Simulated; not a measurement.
**Pressure series in LaMnO3**

The parent structure is LaMnO3 (space group R-3c, No. 167; ferromagnetic).

```
LaMnO3
1.0
    2.75203     1.58889     4.39867
   -2.75203     1.58889     4.39867
    0.00000    -3.17777     4.39867
La Mn O
2 2 6
Direct
  0.75000   0.75000   0.75000
  0.25000   0.25000   0.25000
  0.50000   0.50000   0.50000
  0.00000   0.00000   0.00000
  0.30857   0.75000   0.19143
  0.69143   0.25000   0.80857
  0.19143   0.30857   0.75000
  0.80857   0.69143   0.25000
  0.75000   0.19143   0.30857
  0.25000   0.80857   0.69143
```

Cell and atoms are relaxed at each pressure.

The values are results of PBEsol (PAW; 420 eV plane waves; no spin-orbit coupling), not measurements.

Notes on the quantities. enthalpy: H = E + PV relative to the base's energy.

```json
[
 {"case": "base", "enthalpy": "–", "largest site moment": "2.98 μB", "density": "6.96 g/cm³"},
 {"case": "pressure 0.3 GPa", "enthalpy": "+0.02 eV/atom", "largest site moment": "2.96 μB", "density": "6.99 g/cm³"},
 {"case": "pressure 0.7 GPa", "enthalpy": "+0.05 eV/atom", "largest site moment": "2.94 μB", "density": "7.00 g/cm³"},
 {"case": "pressure 1.5 GPa", "enthalpy": "+0.11 eV/atom", "largest site moment": "2.92 μB", "density": "7.04 g/cm³"},
 {"case": "pressure 3 GPa", "enthalpy": "+0.21 eV/atom", "largest site moment": "2.86 μB", "density": "7.11 g/cm³"},
 {"case": "pressure 5 GPa", "enthalpy": "+0.35 eV/atom", "largest site moment": "2.78 μB", "density": "7.20 g/cm³"},
 {"case": "pressure 7.5 GPa", "enthalpy": "+0.53 eV/atom", "largest site moment": "2.69 μB", "density": "7.31 g/cm³"}
]
```

Load acts through the strain it causes; cell and atoms are relaxed under it. Stability against distortions was not tested. No other phases were tried under pressure. No Hubbard U is applied and the magnetic state is the run's own (LaMnO3 ferromagnetic); other magnetic orders, which need larger cells, were not tried and can change the gap. In its common phase, real LaMnO3 is an antiferromagnetic insulator at low temperature.
